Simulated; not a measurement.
**WC, response to strain**

Consider WC (space group P-6m2, No. 187; a = 2.913 Å, c = 2.835 Å; relaxed with 0.1 eV smearing).

Strains are applied to the cell and any free atomic positions relax.

Method: r2SCAN, PAW, cutoff 500 eV, no SOC.

Candidates:
(a) isotropic strain −1.50 %
(b) isotropic strain −3.00 %
(c) isotropic strain −2.00 %
(d) isotropic strain −2.50 %
(e) isotropic strain −0.50 %

Notes on the quantities. energy relative to the base: free energy F.

Order them by energy relative to the base, lowest first.

(e) isotropic strain −0.50 % (+3.0 meV/atom), (a) isotropic strain −1.50 % (+28 meV/atom), (c) isotropic strain −2.00 % (+51 meV/atom), (d) isotropic strain −2.50 % (+80 meV/atom), (b) isotropic strain −3.00 % (+117 meV/atom)

No phonon test of stability was made. All final runs are without spin polarisation.
